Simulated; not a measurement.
A structure of (B,Al)N alloy cell Al4B5N9 (wurtzite start) off equilibrium:

```yaml
crystal:
  lattice:
    - [8.57824, 0.02098, -0.05035]
    - [-4.27097, 7.39561, 0.04549]
    - [-0.05488, 0.02555, 9.26087]
  atoms:
    - { symbol: Al, position: [0.10865, 0.22591, 0.98976] }
    - { symbol: B, position: [0.08159, 0.25094, 0.54229] }
    - { symbol: Al, position: [0.10988, 0.56533, 0.96039] }
    - { symbol: B, position: [0.09194, 0.52531, 0.52379] }
    - { symbol: B, position: [0.11182, 0.89585, 0.99853] }
    - { symbol: Al, position: [0.12249, 0.89543, 0.49391] }
    - { symbol: Al, position: [0.44370, 0.22495, 0.96272] }
    - { symbol: B, position: [0.45518, 0.21551, 0.44244] }
    - { symbol: B, position: [0.44758, 0.56272, 0.97906] }
    - { symbol: Al, position: [0.42304, 0.53003, 0.51641] }
    - { symbol: B, position: [0.45013, 0.89513, 0.98973] }
    - { symbol: Al, position: [0.43375, 0.88463, 0.51616] }
    - { symbol: B, position: [0.76808, 0.22066, 0.99571] }
    - { symbol: B, position: [0.77707, 0.22853, 0.51724] }
    - { symbol: B, position: [0.78603, 0.56453, 0.99973] }
    - { symbol: Al, position: [0.77085, 0.54077, 0.50393] }
    - { symbol: Al, position: [0.77763, 0.88553, 0.99540] }
    - { symbol: Al, position: [0.77070, 0.88652, 0.51332] }
    - { symbol: B, position: [0.23778, 0.11367, 0.23680] }
    - { symbol: B, position: [0.23164, 0.12937, 0.75565] }
    - { symbol: B, position: [0.22887, 0.43864, 0.19421] }
    - { symbol: B, position: [0.17229, 0.41130, 0.75929] }
    - { symbol: Al, position: [0.21728, 0.76757, 0.24633] }
    - { symbol: B, position: [0.26467, 0.86937, 0.77096] }
    - { symbol: Al, position: [0.55497, 0.10926, 0.23703] }
    - { symbol: B, position: [0.55134, 0.11931, 0.76254] }
    - { symbol: Al, position: [0.55334, 0.44143, 0.22767] }
    - { symbol: B, position: [0.57176, 0.45822, 0.76558] }
    - { symbol: Al, position: [0.55344, 0.76913, 0.24306] }
    - { symbol: B, position: [0.57092, 0.75755, 0.76891] }
    - { symbol: Al, position: [0.91081, 0.11985, 0.26805] }
    - { symbol: B, position: [0.82344, 0.09623, 0.76969] }
    - { symbol: Al, position: [0.90127, 0.44250, 0.25251] }
    - { symbol: B, position: [0.86678, 0.42291, 0.75703] }
    - { symbol: B, position: [0.89900, 0.78679, 0.24005] }
    - { symbol: Al, position: [0.90025, 0.77597, 0.75449] }
    - { symbol: N, position: [0.13925, 0.23737, 0.19320] }
    - { symbol: N, position: [0.13399, 0.23278, 0.69584] }
    - { symbol: N, position: [0.12607, 0.53432, 0.17092] }
    - { symbol: N, position: [0.07045, 0.50274, 0.70596] }
    - { symbol: N, position: [0.10750, 0.90175, 0.17647] }
    - { symbol: N, position: [0.13868, 0.92017, 0.69370] }
    - { symbol: N, position: [0.42589, 0.21011, 0.16449] }
    - { symbol: N, position: [0.45065, 0.23856, 0.74667] }
    - { symbol: N, position: [0.42378, 0.54376, 0.15614] }
    - { symbol: N, position: [0.50669, 0.58246, 0.70220] }
    - { symbol: N, position: [0.44208, 0.88254, 0.15963] }
    - { symbol: N, position: [0.43751, 0.92312, 0.70905] }
    - { symbol: N, position: [0.78497, 0.21785, 0.16844] }
    - { symbol: N, position: [0.75509, 0.21339, 0.69544] }
    - { symbol: N, position: [0.79889, 0.57780, 0.17883] }
    - { symbol: N, position: [0.77386, 0.53105, 0.70306] }
    - { symbol: N, position: [0.79486, 0.88457, 0.19448] }
    - { symbol: N, position: [0.76540, 0.90375, 0.71777] }
    - { symbol: N, position: [0.26966, 0.10378, 0.39975] }
    - { symbol: N, position: [0.19333, 0.08455, 0.92564] }
    - { symbol: N, position: [0.18535, 0.42462, 0.47697] }
    - { symbol: N, position: [0.24503, 0.45516, 0.91257] }
    - { symbol: N, position: [0.19772, 0.73203, 0.45165] }
    - { symbol: N, position: [0.23949, 0.81551, 0.93071] }
    - { symbol: N, position: [0.57514, 0.13095, 0.44563] }
    - { symbol: N, position: [0.57011, 0.09921, 0.93497] }
    - { symbol: N, position: [0.53955, 0.41442, 0.43115] }
    - { symbol: N, position: [0.58043, 0.48650, 0.94145] }
    - { symbol: N, position: [0.54406, 0.76700, 0.43934] }
    - { symbol: N, position: [0.53546, 0.76925, 0.93039] }
    - { symbol: N, position: [0.89476, 0.12937, 0.47324] }
    - { symbol: N, position: [0.87150, 0.12610, 0.92669] }
    - { symbol: N, position: [0.89062, 0.42316, 0.45647] }
    - { symbol: N, position: [0.85623, 0.42830, 0.93531] }
    - { symbol: N, position: [0.88797, 0.77661, 0.42346] }
    - { symbol: N, position: [0.90801, 0.76801, 0.94995] }
```

These are PBE (plane waves to 420 eV, PAW) values and carry that method's errors. Spin–orbit coupling is left out. Its k-point mesh 2×2×2, Fermi–Dirac width 0.01 eV.

What forces act on the atoms (eV/Å, in the order given), and what is the pressure?


```json
[
 {"atom": "Al1", "Fx": "-0.018", "Fy": "-0.451", "Fz": "0.108"},
 {"atom": "B2", "Fx": "-0.118", "Fy": "-0.462", "Fz": "-0.262"},
 {"atom": "Al3", "Fx": "0.121", "Fy": "0.011", "Fz": "0.313"},
 {"atom": "B4", "Fx": "-0.589", "Fy": "0.453", "Fz": "-0.450"},
 {"atom": "B5", "Fx": "-0.055", "Fy": "-0.241", "Fz": "0.243"},
 {"atom": "Al6", "Fx": "0.074", "Fy": "-0.380", "Fz": "-0.313"},
 {"atom": "Al7", "Fx": "0.068", "Fy": "0.104", "Fz": "0.328"},
 {"atom": "B8", "Fx": "0.340", "Fy": "0.623", "Fz": "0.292"},
 {"atom": "B9", "Fx": "0.002", "Fy": "0.245", "Fz": "0.627"},
 {"atom": "Al10", "Fx": "0.482", "Fy": "0.286", "Fz": "-0.316"},
 {"atom": "B11", "Fx": "-0.158", "Fy": "-0.044", "Fz": "0.324"},
 {"atom": "Al12", "Fx": "0.011", "Fy": "-0.011", "Fz": "-0.496"},
 {"atom": "B13", "Fx": "0.311", "Fy": "-0.019", "Fz": "0.289"},
 {"atom": "B14", "Fx": "-0.155", "Fy": "-0.349", "Fz": "-0.406"},
 {"atom": "B15", "Fx": "-0.164", "Fy": "0.047", "Fz": "0.398"},
 {"atom": "Al16", "Fx": "-0.184", "Fy": "0.253", "Fz": "-0.277"},
 {"atom": "Al17", "Fx": "0.110", "Fy": "0.072", "Fz": "-0.004"},
 {"atom": "Al18", "Fx": "0.073", "Fy": "-0.321", "Fz": "-0.387"},
 {"atom": "B19", "Fx": "0.012", "Fy": "0.267", "Fz": "-0.325"},
 {"atom": "B20", "Fx": "0.041", "Fy": "-0.693", "Fz": "0.363"},
 {"atom": "B21", "Fx": "-0.170", "Fy": "0.272", "Fz": "0.197"},
 {"atom": "B22", "Fx": "0.324", "Fy": "-0.112", "Fz": "0.131"},
 {"atom": "Al23", "Fx": "0.359", "Fy": "-0.103", "Fz": "-0.203"},
 {"atom": "B24", "Fx": "-0.341", "Fy": "-1.021", "Fz": "0.375"},
 {"atom": "Al25", "Fx": "0.284", "Fy": "-0.257", "Fz": "-0.494"},
 {"atom": "B26", "Fx": "0.163", "Fy": "0.164", "Fz": "0.293"},
 {"atom": "Al27", "Fx": "0.001", "Fy": "0.007", "Fz": "-0.149"},
 {"atom": "B28", "Fx": "0.341", "Fy": "-0.198", "Fz": "0.480"},
 {"atom": "Al29", "Fx": "-0.297", "Fy": "0.046", "Fz": "-0.297"},
 {"atom": "B30", "Fx": "-0.170", "Fy": "0.745", "Fz": "0.448"},
 {"atom": "Al31", "Fx": "-0.408", "Fy": "0.111", "Fz": "-0.450"},
 {"atom": "B32", "Fx": "0.558", "Fy": "-0.094", "Fz": "0.226"},
 {"atom": "Al33", "Fx": "0.073", "Fy": "-0.196", "Fz": "-0.461"},
 {"atom": "B34", "Fx": "-0.024", "Fy": "0.186", "Fz": "0.445"},
 {"atom": "B35", "Fx": "-0.192", "Fy": "-0.197", "Fz": "0.030"},
 {"atom": "Al36", "Fx": "0.071", "Fy": "0.107", "Fz": "0.282"},
 {"atom": "N37", "Fx": "0.371", "Fy": "-0.231", "Fz": "0.114"},
 {"atom": "N38", "Fx": "-0.198", "Fy": "0.408", "Fz": "-0.486"},
 {"atom": "N39", "Fx": "-0.216", "Fy": "0.223", "Fz": "0.123"},
 {"atom": "N40", "Fx": "0.054", "Fy": "0.235", "Fz": "-0.442"},
 {"atom": "N41", "Fx": "-0.257", "Fy": "0.095", "Fz": "0.059"},
 {"atom": "N42", "Fx": "0.440", "Fy": "0.503", "Fz": "0.283"},
 {"atom": "N43", "Fx": "-0.155", "Fy": "-0.341", "Fz": "0.403"},
 {"atom": "N44", "Fx": "-0.157", "Fy": "0.109", "Fz": "-0.874"},
 {"atom": "N45", "Fx": "0.020", "Fy": "0.075", "Fz": "-0.039"},
 {"atom": "N46", "Fx": "-0.335", "Fy": "-0.101", "Fz": "-0.267"},
 {"atom": "N47", "Fx": "0.132", "Fy": "0.259", "Fz": "0.103"},
 {"atom": "N48", "Fx": "0.011", "Fy": "-0.379", "Fz": "-0.369"},
 {"atom": "N49", "Fx": "-0.341", "Fy": "-0.056", "Fz": "-0.226"},
 {"atom": "N50", "Fx": "0.251", "Fy": "0.159", "Fz": "0.268"},
 {"atom": "N51", "Fx": "0.088", "Fy": "0.497", "Fz": "-0.179"},
 {"atom": "N52", "Fx": "-0.096", "Fy": "-0.191", "Fz": "0.134"},
 {"atom": "N53", "Fx": "0.371", "Fy": "-0.133", "Fz": "0.308"},
 {"atom": "N54", "Fx": "-0.403", "Fy": "0.074", "Fz": "-0.035"},
 {"atom": "N55", "Fx": "-0.479", "Fy": "-0.219", "Fz": "0.157"},
 {"atom": "N56", "Fx": "-0.125", "Fy": "0.404", "Fz": "0.147"},
 {"atom": "N57", "Fx": "0.332", "Fy": "-0.039", "Fz": "-0.319"},
 {"atom": "N58", "Fx": "0.165", "Fy": "-0.244", "Fz": "-0.220"},
 {"atom": "N59", "Fx": "-0.047", "Fy": "-0.376", "Fz": "0.241"},
 {"atom": "N60", "Fx": "0.130", "Fy": "0.841", "Fz": "-0.473"},
 {"atom": "N61", "Fx": "0.100", "Fy": "0.014", "Fz": "0.153"},
 {"atom": "N62", "Fx": "-0.066", "Fy": "-0.076", "Fz": "0.329"},
 {"atom": "N63", "Fx": "-0.311", "Fy": "-0.129", "Fz": "0.080"},
 {"atom": "N64", "Fx": "0.005", "Fy": "0.007", "Fz": "-0.270"},
 {"atom": "N65", "Fx": "-0.224", "Fy": "-0.059", "Fz": "0.266"},
 {"atom": "N66", "Fx": "-0.033", "Fy": "-0.573", "Fz": "0.071"},
 {"atom": "N67", "Fx": "-0.022", "Fy": "0.608", "Fz": "-0.039"},
 {"atom": "N68", "Fx": "-0.744", "Fy": "0.300", "Fz": "-0.227"},
 {"atom": "N69", "Fx": "0.508", "Fy": "-0.162", "Fz": "0.345"},
 {"atom": "N70", "Fx": "-0.017", "Fy": "-0.317", "Fz": "-0.221"},
 {"atom": "N71", "Fx": "0.114", "Fy": "0.201", "Fz": "0.092"},
 {"atom": "N72", "Fx": "0.357", "Fy": "-0.239", "Fz": "0.110"}
]
```

Pressure: 2.50 GPa.
